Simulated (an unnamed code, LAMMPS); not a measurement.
# Crystalline Si, 1728 atoms, one frame of classical dynamics at 300 K, cell scaled from the potential's lattice parameter to the PBE one and held

Cell 32.82 × 32.82 × 32.82 Å, Si1728, 1728 atoms. Prepared with modified Tersoff potential of Kumagai et al. (Si.tersoff.mod) in LAMMPS: 30 ps at 300 K at fixed volume, last frame. 

The numbers are results of PBE, support functions at accuracy medium on the grid of 420 eV (PAW; the unnamed code), not measurements.

Basis: localised support functions (accuracy medium) on a full density matrix. k-points: zone centre alone; occupations: Fermi-Dirac, 0.026 eV; spin polarisation not allowed. Scalar-relativistic, no spin-orbit coupling.

```yaml
energy of this one frame (with the electrons' smearing term) over the static perfect crystal, per atom: 27 meV/atom
Kohn-Sham gap of the cell on its k-mesh: 0.53 eV
coordination (neighbours within 2.790 Å): 100.0 % 4-fold
Si-Si bonds, mean ± spread: 2.371 ± 0.047 Å
bond angles, mean ± spread: 109.4° ± 2.5°
pressure (static part): 0.19 GPa
cost_of_the_final_run: very roughly 3 core-hours, 13 SCF iterations, 34 GiB
```
